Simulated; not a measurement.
The starting structures come from a database of crystals and need not be the phases stable at ambient conditions.

The decay constant κ of evanescent states in the gap governs leakage through a thin film.

Input:

```
LiNbO3
1.0
    5.26944     0.00000     0.00000
    2.63472     4.87763     0.00000
    2.63472     1.42318     4.33587
Li Nb O
2 2 6
Cartesian
  2.63472   1.57520   1.08397
  7.90416   4.72561   3.25191
  5.26944   3.15041   2.16794
  0.00000   0.00000   0.00000
  6.26967   3.84272   0.56208
  4.26921   2.45809   3.77379
  5.90370   4.72561   3.25191
  4.63518   1.57520   1.08397
  3.63495   4.18532   1.60586
  6.90393   2.11549   2.73002
```

Space group of this cell: R-3c. The cell is taken as given; by r2SCAN its mean pressure is -9.4 GPa.

Transport runs along the normal of the first two printed cell vectors, the (101) plane of the conventional cell.

No gap correction and no spin-orbit coupling; mid-gap values are interpolated between computed energies.

**Question.** Predict the band gap and the smallest decay constant κ at mid-gap from r2SCAN.

**Answer.** Gap 2.80 eV on a 8×8×8 mesh; κ = 0.313 1/Å, at (0.000, 0.500) of the in-plane reciprocal vectors. At the zone centre, at the nearest computed energy, the slowest state has κ = 0.33 1/Å.
